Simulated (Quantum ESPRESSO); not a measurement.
Output of a Quantum ESPRESSO run (abridged):

```
     Message from routine setup:
     using ibrav=0 with symmetry is DISCOURAGED, use correct ibrav instead
     G-vector sticks info
     --------------------
     sticks:   dense  smooth     PW     G-vecs:    dense   smooth      PW
     Sum         459     363    129                 6099     4321     887

     bravais-lattice index     =            0
     lattice parameter (alat)  =       5.5020  a.u.
     unit-cell volume          =     128.2127 (a.u.)^3
     number of atoms/cell      =            1
     number of atomic types    =            1
     number of electrons       =         3.00
     number of Kohn-Sham states=            6
     kinetic-energy cutoff     =      40.0000  Ry
     charge density cutoff     =     200.0000  Ry
     scf convergence threshold =      1.0E-10
     mixing beta               =       0.7000
     number of iterations used =            8  plain     mixing
     Exchange-correlation=  SLA  PW   PBX  PBC
                           (   1   4   3   4   0   0   0)

     crystal axes: (cart. coord. in units of alat)
               a(1) = (  -0.577350   0.577350   0.577350 )
               a(2) = (   0.577350  -0.577350   0.577350 )
               a(3) = (   0.577350   0.577350  -0.577350 )

     reciprocal axes: (cart. coord. in units 2 pi/alat)
               b(1) = (  0.000000  0.866025  0.866025 )
               b(2) = (  0.866025  0.000000  0.866025 )
               b(3) = (  0.866025  0.866025  0.000000 )

     ./li_pbe_v1.4.uspp.F.UPF
     Pseudo is Ultrasoft, Zval =  3.0
     Using radial grid of  751 points,  5 beta functions with:
     Q(r) pseudized with 10 coefficients,  rinner =    1.150   1.150   1.150

     atomic species   valence    mass     pseudopotential
     Li                3.00     6.94000     Li( 1.00)

     48 Sym. Ops., with inversion, found

   Cartesian axes

     site n.     atom                  positions (alat units)
         1        Li     tau(   1) = (   0.0000000   0.0000000   0.0000000  )

     number of k points=    56  Gaussian smearing, width (Ry)=  0.0100
                       cart. coord. in units 2pi/alat
        k(    1) = (   0.0000000   0.0000000   0.0000000), wk =   0.0015026
        k(    2) = (   0.0787296   0.0787296   0.0000000), wk =   0.0180316
        k(    3) = (   0.1574592   0.1574592   0.0000000), wk =   0.0180316
   [... 53 lines left out ...]

     Dense  grid:     6099 G-vectors     FFT dimensions: (  25,  25,  25)

     Smooth grid:     4321 G-vectors     FFT dimensions: (  24,  24,  24)

     Initial potential from superposition of free atoms

     starting charge       2.5493, renormalised to       3.0000

     Self-consistent Calculation

     iteration #  1     ecut=    40.00 Ry     beta= 0.70
     Davidson diagonalization with overlap
     ethr =  1.00E-02,  avg # of iterations =  6.5

     total energy              =     -14.46820854 Ry
     estimated scf accuracy    <       0.15988153 Ry

     iteration #  2     ecut=    40.00 Ry     beta= 0.70
     Davidson diagonalization with overlap
     ethr =  5.33E-03,  avg # of iterations =  1.0

     total energy              =     -14.47060754 Ry
     estimated scf accuracy    <       0.00768743 Ry

     iteration #  3     ecut=    40.00 Ry     beta= 0.70
     Davidson diagonalization with overlap
     ethr =  2.56E-04,  avg # of iterations =  2.2

     total energy              =     -14.47209115 Ry
     estimated scf accuracy    <       0.00002430 Ry

   [... 5 blocks of this kind left out ...]

     iteration #  9     ecut=    40.00 Ry     beta= 0.70
     Davidson diagonalization with overlap
     ethr =  3.48E-12,  avg # of iterations =  2.0

     total energy              =     -14.47216347 Ry
     estimated scf accuracy    <          6.3E-10 Ry

     iteration # 10     ecut=    40.00 Ry     beta= 0.70
     Davidson diagonalization with overlap
     ethr =  3.48E-12,  avg # of iterations =  1.9

     End of self-consistent calculation

          k = 0.0000 0.0000 0.0000 (   555 PWs)   bands (ev):

   -45.2605  -2.5075  16.4535  16.4535  16.4535  21.3709

          k = 0.0787 0.0787 0.0000 (   553 PWs)   bands (ev):

   -45.2585  -2.3474  15.3251  15.6919  16.1628  19.5493

   [... 54 blocks of this kind left out ...]

     the Fermi energy is     1.1694 ev

!    total energy              =     -14.47216347 Ry
     estimated scf accuracy    <          4.7E-12 Ry
     smearing contrib. (-TS)   =      -0.00030049 Ry
     internal energy E=F+TS    =     -14.47186298 Ry

     The total energy is F=E-TS. E is the sum of the following terms:
     one-electron contribution =      -9.54368144 Ry
     hartree contribution      =       3.61378088 Ry
     xc contribution           =      -3.38652629 Ry
     ewald contribution        =      -5.15543614 Ry

     convergence has been achieved in  10 iterations

     Forces acting on atoms (cartesian axes, Ry/au):

     atom    1 type  1   force =     0.00000000    0.00000000    0.00000000

     Total force =     0.000000     Total SCF correction =     0.000000

          total   stress  (Ry/bohr**3)                   (kbar)     P=        9.83
   0.00006683   0.00000000   0.00000000            9.83        0.00        0.00
   0.00000000   0.00006683   0.00000000            0.00        9.83        0.00
  -0.00000000  -0.00000000   0.00006683           -0.00       -0.00        9.83

   JOB DONE.
```

Task: What input produced this log?

Result: Other spellings and defaults could give the same log, and not every line can be read from it. The input that was run (DFT, PBE, plane waves, GBRV 1.5 ultrasoft (PBE) pseudopotentials):

```fortran
&control
    calculation = 'scf'
    outdir = './tmp/'
    pseudo_dir = './'
    tprnfor = .true.
    tstress = .true.
/
&system
    ibrav = 0
    nat = 1
    ntyp = 1
    ecutwfc = 40
    ecutrho = 200
    occupations = 'smearing'
    smearing = 'gaussian'
    degauss = 0.0099958
/
&electrons
    conv_thr = 1.0d-10
/
ATOMIC_SPECIES
Li     6.9400  li_pbe_v1.4.uspp.F.UPF
CELL_PARAMETERS bohr
  -3.176559696     3.176559696     3.176559696
   3.176559696    -3.176559696     3.176559696
   3.176559696     3.176559696    -3.176559696
ATOMIC_POSITIONS crystal
Li    0.000000000    0.000000000    0.000000000
K_POINTS automatic
11 11 11  0 0 0
```

The starting cell comes from a database of computed structures (which also holds hypothetical and non-ambient phases and stackings), without a prior relaxation at this level. Its lattice was rescaled by a random factor within 2.5 % of one.
